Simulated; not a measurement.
Base system: Nb in the bcc (W type) structure (space group Im-3m, No. 229; a = 3.310 Å). Axes: x, y, z lie along the cube axes.

Structures relaxed with the program, PBE, PAW, cutoff 420 eV, no spin-orbit coupling.

Base:

Simulated powder pattern, Cu Kα1, λ = 1.54056 Å (kinematic, ideal powder, no thermal factors, no anomalous dispersion; the 10 strongest lines at most, above 2 %, up to 2θ = 90°):

```csv
2θ (°),I/Imax (%),hkl
38.43,100,(110)
55.48,17,(200)
69.51,33,(211)
82.34,11,(220)
```

After one change:

Simulated powder pattern, Cu Kα1, λ = 1.54056 Å (kinematic, ideal powder, no thermal factors, no anomalous dispersion; the 10 strongest lines at most, above 2 %, up to 2θ = 90°):

| 2θ (°) | I/Imax (%) |
|---|---|
| 38.43 | 50 |
| 38.49 | 100 |
| 55.48 | 17 |
| 55.65 | 8.3 |
| 69.55 | 34 |
| 69.66 | 17 |
| 82.34 | 5.4 |
| 82.48 | 11 |

Question: Which of these changes matches the shifts?
A. uniaxial stress, 0.5 GPa tension along z
B. isotropic strain −1.37 %
C. biaxial strain +3.81 %, plane normal [001], relaxed out of plane
D. uniaxial strain ε_xx = −0.28 %

Answer: D, uniaxial strain ε_xx = −0.28 %. Its volume per atom is 18.08 Å³ against 18.13 Å³, and its space group is I4/mmm (No. 139).

Beyond what the load breaks, stability against distortions was not tested. The final runs are not spin-polarised.
